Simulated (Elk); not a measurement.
Elk run on Se (P3_121, 3 atoms in the cell): self-consistent single point.

Level of theory: PBE, all-electron FP-LAPW, Elk's shipped species files, default APW+lo basis run with Elk.

The change in words: lattice scaled by 0.98. Reference geometry:
```yaml
crystal:
  lattice:
    - [4.48815, 0.00000, 0.00000]
    - [-2.24408, 3.88685, 0.00000]
    - [0.00000, 0.00000, 4.96038]
  atoms:
    - { symbol: Se, position: [0.21789, 0.00000, 0.33333] }
    - { symbol: Se, position: [0.00000, 0.21789, 0.66667] }
    - { symbol: Se, position: [0.78211, 0.78211, 0.00000] }
```

Reference input (self-consistent single point, DFT, PBE, all-electron FP-LAPW, Elk's shipped species files, default APW+lo basis): xctype = 20; rgkmax = 7; stype = 3; swidth = 0.000734986 Ha; ngridk = 5 5 4. This run's input differs from it in these lines:

```diff
@@ -16,5 +16,5 @@
 avec
-    8.4813784697   -0.0000000891    0.0000000000
-   -4.2406891577    7.3450892584    0.0000000000
-    0.0000000000    0.0000000000    9.3737558946
+    8.3117510254   -0.0000005712    0.0000000000
+   -4.1558750180    7.1981878235    0.0000000000
+    0.0000000000    0.0000000000    9.1862799452
```

Output (repeated stretches shortened):

```
│ Self-consistent loop started │
│ Loop number : 1 │
 total energy                :     -7298.76983779
│ Loop number : 2 │
 total energy                :     -7298.72658120
RMS change in Kohn-Sham potential (target) :   0.1604345314     (  0.1000000000E-05)
Absolute change in total energy (target)   :   0.4325658767E-01 (  0.1000000000E-03)
│ Loop number : 3 │
 total energy                :     -7296.54369769
RMS change in Kohn-Sham potential (target) :   0.1124714720     (  0.1000000000E-05)
Absolute change in total energy (target)   :    2.193697653     (  0.1000000000E-03)
│ Loop number : 4 │
   [... lines left out ...]
Absolute change in total energy (target)   :   0.5762470646E-03 (  0.1000000000E-03)
│ Loop number : 13 │
 total energy                :     -7290.93804215
RMS change in Kohn-Sham potential (target) :   0.5798329673E-07 (  0.1000000000E-05)
Absolute change in total energy (target)   :   0.1690653307E-03 (  0.1000000000E-03)
│ Loop number : 14 │
 total energy                :     -7290.93803964
RMS change in Kohn-Sham potential (target) :   0.2320403415E-07 (  0.1000000000E-05)
Absolute change in total energy (target)   :   0.4478461506E-04 (  0.1000000000E-03)
Convergence targets achieved

│ Loop number : 15 │

Energies :
 Fermi                       :     0.166451094582
 total energy                :     -7290.93803934

Density of states at Fermi energy :   0.1363394115E-06
 (states/Hartree/unit cell)

Estimated indirect band gap :   0.5070267462E-01
 from k-point     21 to k-point     17
Estimated direct band gap   :   0.5444058353E-01
 at k-point     21

Charges :
 core                        :    54.00000000
 valence                     :    48.00000000
 interstitial                :    6.740555823
 muffin-tins (core leakage)
  species :    1 (Se)
   atom    1                 :    31.75314806     (  0.2672222392E-03)
   atom    2                 :    31.75314806     (  0.2672222392E-03)
   atom    3                 :    31.75314806     (  0.2672222392E-03)
 total in muffin-tins        :    95.25944418
 total calculated charge     :    101.9706918
 total charge                :    102.0000000
 error                       :   0.2930820900E-01

│ Self-consistent loop stopped │
```

The run converged in 15 iterations. The count includes the last loop, which Elk runs after its targets are met. Against the reference run the gap on the mesh goes from 1.398 to 1.380 eV. The 5 5 4 mesh misses the zone corner H (1/3, 1/3, 1/2), near which trigonal Se has its band edges, so the true gap can be clearly smaller and its change with the lattice different.

The starting cell comes from a database of computed structures (which also holds hypothetical and non-ambient phases and stackings), without a prior relaxation at this level. Its lattice was rescaled by a random factor within 2.5 % of one. For this run, on top of that: lattice scaled by 0.98. Values depend on the basis (sphere radii, cutoffs, local orbitals), which need not be converged.
